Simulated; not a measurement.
AlP (Imm2), PBEsol with spin-orbit coupling, rigid bands: Condition of this run: uniaxial stress along [110] of -1 GPa (compression positive) (the target of the relaxation). band gap 1.38 eV, N_c = 7.60e18 cm⁻³ and N_v = 3.37e19 cm⁻³ at 300 K, conductivity masses along z (a = (0.01, 2.75, 2.72) Å; b = (2.75, 0.01, 2.72) Å; c = (2.76, 2.76, 0.00) Å) of 0.521 mₑ (electrons) and 0.644 mₑ (holes). Take k_BT = 0.02585 eV.

Question: A film of it is 3 nm thick, with its normal along the direction named. Estimate the confinement energies in an infinite well.

Answer: ħ²π²/(2m t²) = 0.376 eV·nm²/(m/mₑ × t²) gives 80.2 meV for electrons and 64.9 meV for holes, so the gap would widen to about 1.53 eV. Finite barriers and nonparabolic bands lower this, and with several valleys or bands the heaviest mass along the normal sets the lowest level, not this average.

Question: Find the intrinsic carrier density and the intrinsic Fermi level.

Answer: n_i = √(N_c N_v) exp(−E_g/2k_BT) = 1.60e19 × exp(−26.69) = 4.1e7 cm⁻³. The level lies (k_BT/2) ln(N_v/N_c) = 19 meV from mid-gap (positive towards the conduction band). Each 0.1 eV added to the gap lowers n_i by a factor of 6.9.

Question: What thermal injection velocity √(2k_BT/πm) limits a ballistic channel along the direction named?

Answer: 7.45e6 cm/s for electrons and 6.70e6 cm/s for holes, a ratio of √(m_h/m_e) = 1.11, for dilute carriers.

Rigid, parabolic bands with the computed gap; masses take one relaxation time for all states.
